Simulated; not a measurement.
# Response to strain in Al2Cu

Consider Al2Cu (space group I4/mcm, No. 140).

```
Al2Cu
1.0
   -3.02979     3.02979     2.43726
    3.02979    -3.02979     2.43726
    3.02979     3.02979    -2.43726
Al Cu
4 2
Cartesian
  0.95908   3.98888   0.00000
  0.95908   2.07071   2.43726
  2.07071   0.95908   0.00000
  2.07071  -0.95908   2.43726
  0.00000   0.00000   1.21863
  0.00000   0.00000   3.65588
```

Cartesian axes are those of the cell as printed.

Strains are applied to the cell and any free atomic positions relax.

Levels (PAW): PBE (420 eV, no SOC); r2SCAN (500 eV, spin-orbit coupling left out).

The base cell above is that of PBE; each level relaxes its own structures.

Notes on the quantities. energy relative to the base: free energy F.

| case | energy relative to the base, PBE | energy relative to the base, r2SCAN |
|---|---|---|
| isotropic strain +4.31 % | +67 meV/atom | (withheld) |
| uniaxial strain ε_xx = −0.36 % | +0.1 meV/atom | +0.1 meV/atom |
| tensor shear ε_yz = −3.79 % | +8.2 meV/atom | (withheld) |

### Question
Some entries are withheld; estimate them.

### Answer

- isotropic strain +4.31 %, energy relative to the base, r2SCAN: +73 meV/atom
- tensor shear ε_yz = −3.79 %, energy relative to the base, r2SCAN: +8.2 meV/atom

The two levels differ by at most about 6.8 meV/atom. They put the cases in the same order.

Without a gap, meshes like the base's 12×12×12 leave anisotropic stresses uncertain by several tenths of a GPa, and small strain energies with them. Stability against distortions was not tested. All final runs are without spin polarisation.
